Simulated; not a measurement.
Adsorption energy and surface dipole of O2 on the 1x1 (101) surface of anatase TiO2 (cut with top plane O), one in a 2x1 cell, started at the site 'over Ti at depth 0.9 Å', worked from the runs' numbers; total energies count from the potentials' own zero.

Host crystal: anatase TiO2, with a band gap (PBE, scalar-relativistic without spin-orbit coupling).

All values below come from PBE with D3(BJ) dispersion (plane waves to 420 eV, PAW).

Set-up: 38 atoms, 9.4 Å thick at the start under the adsorbate (thin: gaps and levels are the slab's own); mesh 3x4x1; 0.01 eV smearing; dipole correction on; 14 atoms held, the rest relaxed; no symmetry held; spin-polarised from one start with parallel moments (other orders not tried), ending with about 2.0 μB a cell; orders that need a larger cell were not tried, no spin-orbit, no U. At the end no host atom lies within bonding distance. In D3-corrected PBE it is, or lies within 0.03 eV of, the lowest of the starts that converged.

| quantity | value |
|---|---|
| slab with the adsorbate | -44799.308 eV |
| clean slab, same cell and mesh | -43669.196 eV |
| reference, O2(g) | -1129.944 eV |
| area of the cell | 39.58 Å² |
| change of the step from the bottom to the top vacuum level | -0.324 eV |

What is the adsorption energy against this reference?

E(slab + adsorbate) − E(slab) − E(reference) = -0.17 eV, so in this state the adsorbate is more stable than in the reference, at a coverage of 2.53 a nm².

What dipole does adsorption add to the slab along the outward normal (Helmholtz relation, ε₀ = 0.005526 e/(V·Å))?

p = −ε₀·A·ΔV = 0.071 e·Å = 0.34 D; its positive end points to the vacuum, which lowers the vacuum level.
